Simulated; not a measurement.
# Amorphous IGZO (In6Ga12Zn6O33)

Preparation: random packing, a CHGNet melt and quench, and a DFT relaxation. O atoms were pushed apart under 1.9 Å during the dynamics, to hinder bonds among them. The hot cell started wider than the set density and was brought back towards it in steps. It is the lowest in DFT energy of 2 quenches. It is a model cell: composition and starting density were chosen by hand, and all elements were melted together. No dispersion term was used.

Methods: PBE, scalar-relativistic without spin-orbit coupling; r2SCAN, scalar-relativistic without spin-orbit coupling. Geometry, pressure, stress and energy are those of the PBE run. Its sampling: a 2×2×2 Γ-centred mesh; Fermi-Dirac width 0.02 eV; no spin polarisation. Other functionals are single points at the zone centre (r2SCAN at 500 eV), free to take moments where seeds were set. At PBE the levels at the filled edge of the gap are localised (band-tail or defect states).

The number of atoms in the cell comes out as 57 and the density (volume relaxed, without dispersion) is 5.54 g/cm³. The volume per atom comes out as 12.86 Å³ and the pressure on a 2×2×2 Γ-centred mesh comes out as 0.20 GPa. The largest force and stress component on that mesh (the relaxation ran on the zone centre alone) comes out as 0.09 eV/Å and 2.2 GPa. The energy relative to spinel ZnGa2O4 + bixbyite In2O3 (lowest mix at this level among the phases computed, not always the ambient ones) is 0.139 eV/atom. The level gap on a 2×2×2 Γ-centred mesh (PBE) is 1.12 eV and the level gap at the zone centre (PBE) is 1.10 eV. The level gap at the zone centre (r2SCAN) is 1.59 eV.

Neighbours within In-In 3.12 Å, In-Ga 2.90 Å, In-Zn 2.90 Å, In-O 2.76 Å, Ga-Ga 2.68 Å, Ga-Zn 2.68 Å, Ga-O 2.30 Å, Zn-Zn 2.68 Å, Zn-O 2.42 Å, O-O 1.58 Å count as bonded. Two cations that share two anions don't count as bonded, nor two that share one unless they lie closer than In-In 3.04 Å, In-Ga 2.82 Å, In-Zn 2.82 Å, Ga-Ga 2.61 Å, Ga-Zn 2.61 Å, Zn-Zn 2.61 Å.

```json
{
  "Mean coordination of In by anions": "5.50 (3 with 5, 3 with 6)",
  "Mean coordination of Ga by anions": "4.25 (10 with 4, 1 with 5, 1 with 6)",
  "Mean coordination of Zn by anions": "4.17 (5 with 4, 1 with 5)",
  "Mean coordination of O": "3.30 (23 with 3, 10 with 4)",
  "Mean Ga-O bond": "1.907 Å (spread 0.074 Å, 51 counted)",
  "Mean In-O bond": "2.218 Å (spread 0.122 Å, 33 counted)"
}
```

Its density started from a set value of 5.79 g/cm³. The simulated quench (nominally 51 K/ps over its main leg) is rapid and tends to freeze in more defects than a deposited or slowly cooled glass has. One small periodic cell is one sample of the glass; other quenches scatter about these values. The volume was free in the relaxation, at fixed shape. Stress components on the final sampling reach 2.2 GPa.
